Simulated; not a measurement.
We consider antifluorite K₂O, described by RPBE (plane waves, PAW).

Output (set-up and result lines):

```
Crystal: 3 atoms, lattice volume = 73.344 Å³
Basis set: ecut = 520 eV, 1989 PW (Γ), exchange–correlation on 72×72×72 points (8 copies of the dense FFT grid, shifted against one another)
Bands: 16, of which v1, the nominal top of the filled ones, is band 12 counted from 1 (11 counted from 0)
Symmetry: 48 space group operations
Space group: Fm-3m (ITA 225), of the structure as read, at distance tolerance 4.2e-5 Å
k-points: 47 of 1000
Functional: x = rpbe, c = pbe(β = 0.06672455060314922)
SCF iter   1: F=—  HF=-3653.766171 eV  |F-HF|=—  |Δ(HF+E_count)|=         —  Δρ=6.94e-3  dr2=4.79e-2
SCF iter   2: F=—  HF=-3653.775870 eV  |F-HF|=—  |Δ(HF+E_count)|=   9.70e-3  Δρ=1.15e-2  dr2=9.40e-2
  ...
SCF iter   7: F=—  HF=-3653.759695 eV  |F-HF|=—  |Δ(HF+E_count)|=   2.79e-6  Δρ=6.00e-6  dr2=1.54e-8
SCF iter   8: F=-3653.759695 eV  HF=-3653.759695 eV  |F-HF|=1.47e-10  |Δ(HF+E_count)|=   6.19e-8  Δρ=3.20e-7  dr2=3.93e-11
SCF 1 converged in 8 iterations: F = -3653.759695 eV  dr2 = 3.93e-11
SCF converged after 8 iterations
Free energy (F): -3653.759695 eV
Internal energy: -3653.759695 eV  (E = F + TS)
E sigma→0 (E₀):  -3653.759695 eV
Fermi energy:    5.304755 eV
--- Forces (eV/Å), atoms counted from 1 ---
  atom   1  K      0.00000000     0.00000000     0.00000000
  atom   2  K      0.00000000     0.00000000    -0.00000000
  atom   3  O     -0.00000000     0.00000000    -0.00000000
--- Stress (GPa, compression-positive) ---
       -0.000051       0.000000       0.000000
       -0.000000      -0.000051      -0.000000
       -0.000000      -0.000000      -0.000051
  P = ⅓ Tr σ = -0.0001 GPa (-0.001 kbar)
```

Write an input file that could have produced this run (the log leaves some choices open).

Several could match; the one computed here: 
Input:
```yaml
crystal:
  lattice:
    - [0.0, 3.3223398149, 3.3223398149]
    - [3.3223398149, 0.0, 3.3223398149]
    - [3.3223398149, 3.3223398149, 0.0]
  atoms:
    - { symbol: K, position: [0.25, 0.25, 0.25] }
    - { symbol: K, position: [0.75, 0.75, 0.75] }
    - { symbol: O, position: [0.0, 0.0, 0.0] }
basis:
  ecutwfc: 520
  ecutrho_ratio: 4
  xc_grid: 2
kpoints:
  mp_grid: { grid: [10, 10, 10] }
  band_path:
    path:
      - [0.0, 0.0, 0.0]
      - [0.055556, 0.0, 0.055556]
      - [0.111111, 0.0, 0.111111]
      - [0.166667, 0.0, 0.166667]
      - [0.222222, 0.0, 0.222222]
      - [0.277778, 0.0, 0.277778]
      - [0.333333, 0.0, 0.333333]
      - [0.388889, 0.0, 0.388889]
      - [0.444444, 0.0, 0.444444]
      - [0.5, 0.0, 0.5]
      - [0.5625, 0.125, 0.5625]
      - [0.625, 0.25, 0.625]
      - [0.375, 0.375, 0.75]
      - [0.3375, 0.3375, 0.675]
      - [0.3, 0.3, 0.6]
      - [0.2625, 0.2625, 0.525]
      - [0.225, 0.225, 0.45]
      - [0.1875, 0.1875, 0.375]
      - [0.15, 0.15, 0.3]
      - [0.1125, 0.1125, 0.225]
      - [0.075, 0.075, 0.15]
      - [0.0375, 0.0375, 0.075]
      - [0.0625, 0.0625, 0.0625]
      - [0.125, 0.125, 0.125]
      - [0.1875, 0.1875, 0.1875]
      - [0.25, 0.25, 0.25]
      - [0.3125, 0.3125, 0.3125]
      - [0.375, 0.375, 0.375]
      - [0.4375, 0.4375, 0.4375]
      - [0.5, 0.5, 0.5]
      - [0.5, 0.458333, 0.541667]
      - [0.5, 0.416667, 0.583333]
      - [0.5, 0.375, 0.625]
      - [0.5, 0.333333, 0.666667]
      - [0.5, 0.291667, 0.708333]
      - [0.5, 0.25, 0.75]
      - [0.5, 0.1875, 0.6875]
      - [0.5, 0.125, 0.625]
      - [0.5, 0.0625, 0.5625]
    npoints: 1
hamiltonian:
  xc: rpbe
  dispersion: none
  pseudopotentials: { kind: paw }
scf:
  occupations: { method: fermi_dirac, width: 0.01 }
  convergence: { dr2_threshold: 0.0000000003 }
output:
  forces: true
  stress: true
  eigenvalues: true
  write_bands: true
```

The PAW data were made under PBE.

The program is an electronic-structure code.
